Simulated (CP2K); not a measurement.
**Input and output of a self-consistent single point for RbCl (Fm-3m, 2 atoms in the cell) (CP2K)**

Method of the run: PBE, GPW, DZVP-MOLOPT-SR-GTH basis, GTH-PBE potentials (GTH_POTENTIALS) (CP2K 2026.2).

This input was run:

```
&GLOBAL
  PROJECT rbcl
  RUN_TYPE ENERGY_FORCE
  PRINT_LEVEL MEDIUM
&END GLOBAL
&FORCE_EVAL
  METHOD Quickstep
  STRESS_TENSOR ANALYTICAL
  &DFT
    BASIS_SET_FILE_NAME BASIS_MOLOPT
    POTENTIAL_FILE_NAME GTH_POTENTIALS
    &QS
      METHOD GPW
      EPS_DEFAULT 1E-11
    &END QS
    &MGRID
      CUTOFF 500
      REL_CUTOFF 50
      NGRIDS 5
    &END MGRID
    &SCF
      SCF_GUESS ATOMIC
      EPS_SCF 1E-7
      MAX_SCF 100
      ADDED_MOS 4
      &DIAGONALIZATION
        ALGORITHM STANDARD
      &END DIAGONALIZATION
      &MIXING
        METHOD BROYDEN_MIXING
        ALPHA 0.2
        NBUFFER 8
        BETA 1
      &END MIXING
      &SMEAR ON
        METHOD FERMI_DIRAC
        ELECTRONIC_TEMPERATURE [K] 116.05
      &END SMEAR
    &END SCF
    &KPOINTS
      SCHEME MONKHORST-PACK 9 9 9
    &END KPOINTS
    &XC
      &XC_FUNCTIONAL PBE
      &END XC_FUNCTIONAL
    &END XC
    &PRINT
      &MO
        EIGENVALUES T
        OCCUPATION_NUMBERS T
        NDIGITS 8
        FILENAME mo
        &EACH
          QS_SCF 0
        &END EACH
        ADD_LAST NUMERIC
      &END MO
      &MULLIKEN ON
      &END MULLIKEN
    &END PRINT
  &END DFT
  &SUBSYS
    &CELL
      A 4.56457500 0.00000000 0.00000000
      B 2.28228800 3.95303800 0.00000000
      C 2.28228800 1.31767900 3.72696000
      PERIODIC XYZ
    &END CELL
    &COORD
      Rb       0.00000000     0.00000000     0.00000000
      Cl       4.56457550     2.63535850     1.86348000
    &END COORD
    &KIND Rb
      BASIS_SET DZVP-MOLOPT-SR-GTH
      POTENTIAL GTH-PBE-q9
    &END KIND
    &KIND Cl
      BASIS_SET DZVP-MOLOPT-SR-GTH
      POTENTIAL GTH-PBE-q7
    &END KIND
  &END SUBSYS
  &PRINT
    &FORCES ON
    &END FORCES
    &STRESS_TENSOR ON
    &END STRESS_TENSOR
  &END PRINT
&END FORCE_EVAL
```

Log, with long lists cut:

```
 GLOBAL| Method name                                                        CP2K
 GLOBAL| Project name                                                       rbcl
 GLOBAL| Run type                                                   ENERGY_FORCE

 CELL| Volume [angstrom^3]:                                            67.249037
 CELL| Vector a [angstrom]:       4.565     0.000     0.000   |a| =     4.564575
 CELL| Vector b [angstrom]:       2.282     3.953     0.000   |b| =     4.564575
 CELL| Vector c [angstrom]:       2.282     1.318     3.727   |c| =     4.564575
 CELL| Angle (b,c), alpha [degree]:                                    60.000000
 CELL| Angle (a,c), beta  [degree]:                                    59.999995
 CELL| Angle (a,b), gamma [degree]:                                    59.999995
 CELL| Numerically orthorhombic:                                              NO
 CELL| Periodicity                                                           XYZ

 DFT| Spin restricted Kohn-Sham (RKS) calculation                            RKS
 DFT| Multiplicity                                                             1
 DFT| Number of spin states                                                    1
 DFT| Charge                                                                   0
 DFT| XC density smoothing                                                  NONE
 DFT| XC derivatives                                                          PW

 QS| Method:                                                                 GPW
 QS| Density plane wave grid type                        NON-SPHERICAL FULLSPACE
 QS| Number of grid levels:                                                    5
 QS| Density cutoff [a.u.]:                                                250.0
 QS| Multi grid cutoff [a.u.]: 1) grid level                               250.0
   [... lines left out ...]
 BRILLOUIN| Wavefunction type                                            COMPLEX
 BRILLOUIN| List of Kpoints [2 Pi/Bohr]                                      365
 BRILLOUIN| Number           Weight            X              Y              Z
 BRILLOUIN|     1           0.00274       -0.44444       -0.44444       -0.44444
 BRILLOUIN|     2           0.00274       -0.44444       -0.44444       -0.33333
 BRILLOUIN|     3           0.00274       -0.44444       -0.44444       -0.22222
   [... 362 lines left out ...]
 *******************************************************************************

 Extrapolation method: initial_guess

 Re-scaling the density matrix to get the right number of electrons
                  # Electrons              Trace(P)               Scaling factor
                           16                16.000                        1.000

 Number of electrons:                                                         16
 Number of occupied orbitals:                                                  8
 Number of molecular orbitals:                                                12

 Number of orbital functions:                                                 27
 Number of independent orbital functions:                                     27
 SCF WAVEFUNCTION OPTIMIZATION

  Step     Update method      Time    Convergence         Total energy    Change
     1 NoMix/Diag. 0.20E+00      -     0.93634295       -39.2083910785 -3.92E+01
     2 Broy./Diag. 0.20E+00      -     0.02462839       -38.6467366085  5.62E-01
     3 Broy./Diag. 0.20E+00      -     0.09935300       -38.9816739435 -3.35E-01
     4 Broy./Diag. 0.20E+00      -     0.01380737       -39.2240943968 -2.42E-01
     5 Broy./Diag. 0.20E+00      -     0.01206788       -39.1825489683  4.15E-02
     6 Broy./Diag. 0.20E+00      -     0.00099374       -39.2135070025 -3.10E-02
     7 Broy./Diag. 0.20E+00      -     0.00157194       -39.2112746749  2.23E-03
   [... 2 lines left out ...]
    10 Broy./Diag. 0.20E+00      -     0.00001641       -39.2134698250 -1.38E-04
    11 Broy./Diag. 0.20E+00      -     0.00002686       -39.2134064783  6.33E-05
    12 Broy./Diag. 0.20E+00      -     0.00000083       -39.2134195289 -1.31E-05
    13 Broy./Diag. 0.20E+00      -     0.00000198       -39.2134328703 -1.33E-05
    14 Broy./Diag. 0.20E+00      -     0.00000003       -39.2134360096 -3.14E-06
  *** SCF run converged in    14 steps ***

  Electronic density on regular grids:        -16.0000000000        0.0000000000
  Core density on regular grids:               15.9999999998       -0.0000000002
  Total charge density on r-space grids:       -0.0000000002
  Total charge density g-space grids:          -0.0000000002

  Overlap energy of the core charge distribution:               0.00000000000000
  Self energy of the core charge distribution:                -80.34576398855803
  Core Hamiltonian energy:                                     18.23987084252285
  Hartree energy:                                              29.63483359231907
  Exchange-correlation energy:                                 -6.74237645590374
  Electronic entropic energy:                                  -0.00000000000000
  Fermi energy:                                                 0.05283054520284

  Total energy:                                               -39.21343600961985
  Total energy (extrapolated to T->0):                        -39.21343600961985

                     Mulliken Population Analysis

 #  Atom  Element  Kind  Atomic population                           Net charge
       1     Rb       1          8.452096                              0.547904
       2     Cl       2          7.547904                             -0.547904
 # Total charge                             16.000000                  0.000000

 ENERGY| Total FORCE_EVAL ( QS ) energy [hartree]            -39.213437136553274

 FORCES| Atomic forces [hartree/bohr]
 FORCES|   Atom     x               y               z               |f|
 FORCES|      1  3.81508743E-16  6.41727073E-15 -5.26551305E-15   8.30978581E-15
 FORCES|      2  1.17539358E-15  1.30663879E-14 -7.39134640E-15   1.50580226E-14
 FORCES| Sum     1.55690233E-15  1.94836586E-14 -1.26568594E-14
 FORCES| Total atomic force                                       2.32858968E-14

 STRESS| Analytical stress tensor [bar]
 STRESS|                        x                   y                   z
 STRESS|      x        2.34033547514E+04   2.66331020952E-01   1.88324298429E-01
 STRESS|      y        2.66331020952E-01   2.34028562114E+04   1.44864630232E-01
 STRESS|      z        1.88324298429E-01   1.44864630232E-01   2.34028685718E+04
 STRESS| 1/3 Trace                                             2.34030265115E+04
```

The run converged in 14 iterations.

The starting cell comes from a database of computed structures (which also holds hypothetical and non-ambient phases and stackings), without a prior relaxation at this level. Its lattice was rescaled by a random factor within 2.5 % of one. Values carry the incompleteness of an atom-centred basis.

Cost on one core of a shared machine: roughly 30 s.
